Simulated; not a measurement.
The reference is InAs in the zinc blende structure (space group F-43m, No. 216; a = 6.087 Å).

The change: every In is replaced by B, then cell and atoms are relaxed.

Levels (PAW, earlier PAW set): PBEsol (420 eV, no spin-orbit coupling); r2SCAN (500 eV, no spin-orbit coupling); HSE06 (420 eV, no SOC); PBEsol+SOC (420 eV, noncollinear with spin-orbit coupling); HSE06+SOC (420 eV, spin-orbit coupling included).

The resulting BAs (zinc blende) in one geometry, relaxed with PBEsol, under each level:

Notes on the quantities. hole mass: degenerate bands, along [100].

The valence-band top lists the three highest levels at Γ (Kramers pairs under SOC), from the VBM.

| level | band gap | lowest conduction level above the VBM at special points | valence-band top at Γ | electron mass | hole mass | pressure |
|---|---|---|---|---|---|---|
| PBEsol | 1.08 eV | X 1.32 eV; K 1.95 eV; U 1.95 eV; L 2.68 eV | 0.00, 0.00, 0.00 eV | 1.1 mₑ along k, 0.21 mₑ across (off the special points) | 0.23 mₑ (at Γ) | 0.00 GPa |
| r2SCAN | 1.37 eV | X 1.60 eV; K 2.28 eV; U 2.28 eV; L 3.00 eV | – | 1.0 mₑ along k, 0.21 mₑ across (off the special points) | 0.22 mₑ (at Γ) | 1.34 GPa |
| HSE06 | 1.82 eV | X 2.06 eV; K 2.75 eV; U 2.75 eV; Γ 4.12 eV | – | – | – | – |
| PBEsol+SOC | 1.02 eV | X 1.25 eV; K 1.87 eV; U 1.87 eV; L 2.62 eV | 0.00, 0.00, -0.21 eV | 1.1 mₑ along k, 0.21 mₑ across (off the special points) | 0.23 mₑ (at Γ) | -0.01 GPa |
| HSE06+SOC | [?] | [?] | [?] | – | – | – |

Question: Give the withheld HSE06+SOC results.

Answer: 
- HSE06+SOC, band gap: 1.75 eV
- HSE06+SOC, lowest conduction level above the VBM at special points: X 1.98 eV; K 2.67 eV; U 2.67 eV; Γ 3.90 eV
- HSE06+SOC, valence-band top at Γ: 0.00, 0.00, -0.23 eV

Single points use the geometry relaxed with PBEsol. Their cutoffs differ, which shifts pressures a little. HSE06 gaps are upper bounds (no full band path). No L level is given for HSE06 and HSE06+SOC, which doesn't mean that L lies above Γ. Differences between runs with and without spin-orbit coupling are approximate. Masses are band curvatures over ±0.01 Å⁻¹ around the edge. Along k means along the line from Γ to the band edge. No phonon test of stability was made. The runs without spin-orbit coupling are not spin-polarised.
